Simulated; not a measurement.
## Eu with two functionals, Eu → Be

Base system: Eu in the bcc (W type) structure (space group Im-3m, No. 229; a = 4.3807 Å; ferromagnetic).

(Cell as relaxed with PBE.)

Levels (PAW, earlier PAW set): PBE (420 eV, no SOC); PBEsol (420 eV, scalar-relativistic without spin-orbit coupling).

Each level relaxes its own structure.

```tsv
base	PBE	PBEsol
volume per atom	42.04 Å³	37.92 Å³
lattice parameter a	4.381 Å	4.233 Å
band gap	zero	zero
largest site moment	7.01 μB	6.96 μB
```

Modification: full substitution Eu → Be; the structure is relaxed again.

```tsv
quantity	PBE	PBEsol
volume per atom	7.81 Å³	…
band gap	zero	…
```

Question: Predict the PBEsol column.

Answer: 
- volume per atom, PBEsol: 7.74 Å³
- band gap, PBEsol: zero

PBE's volume per atom lies 0.07 Å³ above PBEsol's (0.9 %); the two agree on the band gap. Neither level is exact; PBEsol is the comparison here, not a measurement.

Other magnetic orders, which the real material may have, were not ruled out. The state of the 4f shell was not checked for lower solutions. Stability against distortions was not tested. For Be in this form, whether it has been made was not checked. This is not the structure that Be has at room temperature and ambient pressure.
